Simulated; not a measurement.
Data:

End structure of the (111) surface of LaB6 in its 1x1 cell (cut with top plane La, bottom plane La), outermost plane spacing 0.48 Å in the ideal cut (one of several cuts of this face), with 1 La a cell over the bulk's ratio:

```
CELL_PARAMETERS angstrom
      5.87618     0.00000     0.00000
     -2.93809     5.08892     0.00000
      0.00000     0.00000    26.00000
ATOMIC_POSITIONS crystal
  La 0.33333 0.66667 0.32293
  B  0.89983 0.10017 0.33382
  B  0.89983 0.79966 0.33382
  B  0.20034 0.10017 0.33382
  B  0.80088 0.90044 0.38958
  B  0.09956 0.19912 0.38958
  B  0.09956 0.90044 0.38958
  La 0.66667 0.33333 0.39871
  B  0.23342 0.76658 0.42661
  B  0.23342 0.46685 0.42661
  B  0.53315 0.76658 0.42661
  B  0.13394 0.56697 0.48177
  B  0.43303 0.86606 0.48177
  B  0.43303 0.56697 0.48177
  La 0.00000 0.00000 0.50000
  B  0.56697 0.43303 0.51823
  B  0.56697 0.13394 0.51823
  B  0.86606 0.43303 0.51823
  B  0.46685 0.23342 0.57339
  B  0.76658 0.53315 0.57339
  B  0.76658 0.23342 0.57339
  La 0.33333 0.66667 0.60129
  B  0.90044 0.09956 0.61042
  B  0.90044 0.80088 0.61042
  B  0.19912 0.09956 0.61042
  B  0.79966 0.89983 0.66618
  B  0.10017 0.20034 0.66618
  B  0.10017 0.89983 0.66618
  La 0.66667 0.33333 0.67707
```

Model: 29-atom slab, B24La5, 9.6 Å thick at the start (thin: gaps and levels are the slab's own), 8x8x1 mesh, Fermi-Dirac 0.1 eV, dipole correction, single point; on the structure that PBE left under its start's symmetry; no spin, no spin-orbit, no U.

Q: What work function of the top face does r2SCAN, at the PBE geometry give?

A: 3.21 eV
